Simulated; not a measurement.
# What biaxial strain +3.00 %, plane normal [001], relaxed out of plane does to NaI

The reference is NaI in the rock salt structure (space group Fm-3m, No. 225; a = 6.5281 Å). Axes: x, y, z lie along the cube axes.

It is then changed as follows: biaxial strain +3.00 %, plane normal [001], relaxed out of plane (Cartesian); in-plane vectors clamped, the third vector and the atoms free.

Calculations: PBE (plane waves to 420 eV, PAW, spin-orbit coupling left out). k-mesh 9×9×9 (Γ-centred); smearing 0.05 eV (Fermi–Dirac).

| quantity | base | changed | shift |
|---|---|---|---|
| volume per atom | 34.78 Å³ | 36.34 Å³ | +1.56 Å³ |
| space group | Fm-3m (No. 225) | I4/mmm (No. 139) | – |
| shortest interatomic distance | 3.264 Å | 3.215 Å | -0.049 Å |
| energy relative to the base (free energy F) | 0 meV/atom | +5.6 meV/atom | +5.6 meV/atom |
| pressure (mean of the normal stresses, compression positive) | 0.01 GPa | -0.53 GPa | -0.534 GPa |
| band gap | 3.58 eV | 3.45 eV | -0.123 eV |
| gap character | direct at Γ | direct at Γ | – |
| electron mass | 0.27 mₑ (at Γ) | 0.28 mₑ (at Γ) | – |
| valence-band top at Γ (three highest levels, from the VBM) | 0.00, 0.00, 0.00 eV | 0.00, 0.00, -0.06 eV | – |
| valley order (the lowest conduction-band minima on the path, energy above the VBM, named in the base's zone) | Γ 3.58 eV; X along ⟨100⟩ 4.48 eV | Γ 3.45 eV; X along [001] 4.41 eV; X along [100] 4.44 eV | – |
| out-of-plane strain | – | -1.50 % | – |
| ratio −ε⊥/ε∥ | – | 0.50 | – |

Final structure (turned so that z lies along the plane normal):

```
CELL_PARAMETERS angstrom
      4.75454     0.00000     0.00000
      0.00000     4.75454     0.00000
      2.37727    -2.37727     3.21508
ATOMIC_POSITIONS crystal
  Na 0.00000 0.00000 0.00000
  I  0.50000 0.50000 0.00000
```

Spin-orbit coupling, missing from the scalar runs, can matter with I. Masses are band curvatures over ±0.01 Å⁻¹ around the edge. Stability against distortions was not tested. k-point labels follow each cell's own Brillouin zone.

The program is a first-principles code.
